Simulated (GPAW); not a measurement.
```xyz
4
Lattice="0.0000 2.5588 3.7157 2.5540 0.0000 3.7157 2.5540 2.5588 0.0000" Properties=species:S:1:pos:R:3 pbc="T T T"
Ta     0.0000     0.0000     0.0500
Ni     2.5540     2.5588     3.7157
Ni     1.2770     1.2794     1.8578
Ni     3.8310     3.8382     5.5735
```

Method: PBEsol, GPAW PAW datasets PBEsol (made by gpaw-setup) (plane waves; GPAW 25.7.0).

The set-up and first iterations of a GPAW log for TaNi3 (Fmm2, 4 atoms in the cell):

```
Input parameters:
  convergence: {density: 7e-09,
                eigenstates: 2e-18,
                energy: 2e-14}
  kpts: [5 5 5]
  maxiter: 100
  mode: {ecut: 850.0,
         name: pw}
  nbands: -12
  occupations: {fixmagmom: False,
                name: fermi-dirac,
                width: 0.1}
  symmetry: {symmorphic: False,
             tolerance: 0.0005}
  xc: PBEsol

species:
  Ta:
    name: Tantalum
    Z: 73.0
    valence: 13
    core: 60
    charge: 0.0
    file: Ta.PBEsol.gz

    # Using partial waves for Ta as LCAO basis

  Ni:
    name: Nickel
    Z: 28.0
    valence: 16
    core: 12
    charge: 0.0
    file: Ni.PBEsol.gz

    # Using partial waves for Ni as LCAO basis

Reference energy: -548043.906800  # eV

Spin-paired calculation

site-packages/gpaw/utilities/gpts.py:44: UserWarning: Initial realspace grid (32,32,25) inconsistent with symmetries.
   [... lines left out ...]

Eigensolver

Densities:
  Coarse grid: 32*32*32 grid
  Fine grid: 64*64*64 grid
  Total Charge: 0.000000

Density mixing:
  Method: separate
  Backend: pulay
  Linear mixing parameter: 0.05
  old densities: 5
  Damping of long wavelength oscillations: 50

Hamiltonian:
  XC and Coulomb potentials evaluated on a 64*64*64 grid
  External potential:
    NoExternalPotential

XC parameters: PBEsol with 2 nearest neighbor stencil

Number of atoms: 4
Number of atomic orbitals: 49
Number of bands in calculation: 42
Number of valence electrons: 61
Bands to converge: occupied

Density initialized from atomic densities
  42 bands from LCAO basis set

Atomic positions and initial magnetic moments

Positions:
   0 Ta    -0.000000   -0.000000    0.049998    ( 0.0000,  0.0000,  0.0000)
   1 Ni     2.554029    2.558803    3.715659    ( 0.0000,  0.0000,  0.0000)
   2 Ni     1.277014    1.279402    1.857830    ( 0.0000,  0.0000,  0.0000)
   3 Ni     3.831043    3.838205    5.573488    ( 0.0000,  0.0000,  0.0000)

Unit cell:
           periodic     x           y           z      points  spacing
  1. axis:    yes    0.000000    2.558803    3.715659    32     0.1016
  2. axis:    yes    2.554029    0.000000    3.715659    32     0.1016
  3. axis:    yes    2.554029    2.558803    0.000000    32     0.1016

  Lengths:   4.511496   4.508790   3.615320
  Angles:   66.411170  66.332591  47.256239

Effective grid spacing dv^(1/3) = 0.1140
     iter     time        total  log10-change:
                         energy   eigst   dens
iter:   1 --:--:--   -37.033500
iter:   2 --:--:--   -36.447440   -0.33  -1.61
iter:   3 --:--:--   -35.987148   -0.91  -1.65
iter:   4 --:--:--   -35.887055   -1.70  -1.70
iter:   5 --:--:--   -36.031723   -1.90  -1.91
```

Problem. Will this run converge, and how will it end?

Solution. The run ended unconverged after 100 iterations. The cause is the energy threshold: 2e-14 eV per electron is below the rounding noise of double precision, so it is never met. The density and eigenstates do meet their thresholds (marked c), and the energy is steady at -35.992050 eV to all printed digits. The self-consistency itself is sound, but the code stops with an error before it gives forces or stress. A looser energy threshold would cure this. The log's warnings on the grid are not the cause: site-packages/gpaw/utilities/gpts.py:44: UserWarning: Initial realspace grid (32,32,25) inconsistent with symmetries.; site-packages/gpaw/utilities/gpts.py:71: UserWarning: Using symmetrized grid: (32,32,32). The log goes on:

```
   [... 32 lines left out ...]
iter:  38 --:--:--   -35.992050  -12.97  -7.29
iter:  39 --:--:--   -35.992050  -13.35  -7.64
iter:  40 --:--:--   -35.992050  -14.15  -7.79
   [... lines left out ...]
iter:  99 --:--:--   -35.992050  -20.15c -14.05c
iter: 100 --:--:--   -35.992050  -20.14c -14.05c

Did not converge!

Here are some tips:

1) Make sure the geometry and spin-state is physically sound.
2) Use less aggressive density mixing.
3) Solve the eigenvalue problem more accurately at each scf-step.
4) Use a smoother distribution function for the occupation numbers.
5) Try adding more empty states.
6) Use enough k-points.
7) Don't let your structure optimization algorithm take too large steps.
8) Solve the Poisson equation more accurately.
9) Better initial guess for the wave functions.

See details here:

    https://gpaw.readthedocs.io/documentation/convergence.html
Traceback (most recent call last):
   [... frames left out ...]
gpaw.KohnShamConvergenceError: Did not converge!  See text output for help.
```

The starting cell comes from a database of computed structures (which also holds hypothetical and non-ambient phases and stackings), without a prior relaxation at this level. Its lattice was rescaled by up to half a per cent. One atom was moved a little off its site on purpose. Spin-orbit coupling is off.

The run was DFT PBEsol, plane waves, GPAW PAW datasets PBEsol (made by gpaw-setup). Main settings of its input:

| key | value |
|---|---|
| mode | pw |
| ecut | 850 eV |
| xc | PBEsol |
| kpts | 5 5 5 |
| mesh shift (steps) | 0 0 0 |
| occupations.name | fermi-dirac |
| occupations.width | 0.1 eV |
| nbands | -12 |
| convergence.energy | 2e-14 eV/electron |
| convergence.density | 7e-09 e/electron |
| convergence.eigenstates | 2e-18 |
| symmetry.symmorphic | false |
